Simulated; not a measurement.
## B_Ge (an ordered model of ordered Si6Ge2 alloy host)

These are PBE, PAW (plane waves to 420 eV) values and carry that method's errors. The supercell holds 64 host sites (2×2×2 repeats of a cell of 8 atoms), with a 2×2×2 shifted k-point sampling for the final energies. Site at the start: the Ge site. Finite-size correction: monopole term and site-potential alignment. Dielectric constants: PBE linear response of the host. Host gap at this level: 0.38 eV. Finite-size and sampling errors can reach tenths of an eV here. The semilocal functional narrows the gap, so deep levels can fall outside it. Spin–orbit coupling is left out. Each state is the lowest found from its start.

Charges with a result: +2, +1, 0, −1. Others weren't obtained, and one of them could lie lower, also by skipping a charge.

```tsv
charge	moment (μB)	largest move off a lattice site (Å)	image correction with alignment (eV)
+2*	quenched	0.32	–
+1*	not spin-polarised	0.32	–
0*	quenched	0.32	–
−1	not spin-polarised	0.31	0.25
```

* At this level the carrier isn't localised at the defect: at charge +2 holes occupy the valence band; at charge +1 holes occupy the valence band; at charge 0 holes occupy the valence band. Such a state is shallow or no state of the defect, and this cell gives it no level.

Starting moments that weren't kept: charge +2 began with 1 μB and ended with 0.0; charge 0 began with 1 μB and ended with 0.0.

Flagged in the runs: a host whose relaxation on this sampling wasn't shown to rest.

All states together cost about 110 core-minutes (a rough figure).
